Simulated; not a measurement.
**A computed series for BeTe: point defects**

Start from a 16-atom supercell of BeTe in the zinc blende structure (space group F-43m, No. 216) at its relaxed geometry.

```yaml
crystal:
  lattice:
    - [0.00000, 5.65693, 5.65693]
    - [5.65693, 0.00000, 5.65693]
    - [5.65693, 5.65693, 0.00000]
  atoms:
    - { symbol: Te, position: [0.37500, 0.37500, 0.37500] }
    - { symbol: Te, position: [0.37500, 0.37500, 0.87500] }
    - { symbol: Te, position: [0.37500, 0.87500, 0.37500] }
    - { symbol: Te, position: [0.37500, 0.87500, 0.87500] }
    - { symbol: Te, position: [0.87500, 0.37500, 0.37500] }
    - { symbol: Te, position: [0.87500, 0.37500, 0.87500] }
    - { symbol: Te, position: [0.87500, 0.87500, 0.37500] }
    - { symbol: Te, position: [0.87500, 0.87500, 0.87500] }
    - { symbol: Be, position: [0.00000, 0.00000, 0.00000] }
    - { symbol: Be, position: [0.00000, 0.00000, 0.50000] }
    - { symbol: Be, position: [0.00000, 0.50000, 0.00000] }
    - { symbol: Be, position: [0.00000, 0.50000, 0.50000] }
    - { symbol: Be, position: [0.50000, 0.00000, 0.00000] }
    - { symbol: Be, position: [0.50000, 0.00000, 0.50000] }
    - { symbol: Be, position: [0.50000, 0.50000, 0.00000] }
    - { symbol: Be, position: [0.50000, 0.50000, 0.50000] }
```

One neutral defect a cell, atoms relaxed at fixed cell.

The values are results of r2SCAN (PAW; 500 eV plane waves; without spin-orbit coupling), not measurements.

| case | largest displacement of a host atom from its site in the perfect cell | pressure |
|---|---|---|
| perfect supercell | – | 0.0 GPa |
| Sr on a Be site | 0.36 Å | 9.0 GPa |
| Sb on a Te site | 0.02 Å | -0.3 GPa |
| H interstitial (started 2.31 Å from the nearest host atom) | [?] | [?] |
| Li interstitial (started 2.31 Å from the nearest host atom) | 0.08 Å | 1.0 GPa |

Task: Some entries are withheld; estimate them.

Result: 
- H interstitial (started 2.31 Å from the nearest host atom), largest displacement of a host atom from its site in the perfect cell: 0.25 Å
- H interstitial (started 2.31 Å from the nearest host atom), pressure: 0.6 GPa

The cell is small, so the values are those of an ordered compound at a high defect concentration; dilute-limit values will differ. A case with no gap was solved on a k-mesh chosen for an insulator, which is coarse for it. Seeded moments were not kept for Sr on a Be site, Sb on a Te site and Li interstitial (started 2.31 Å from the nearest host atom).
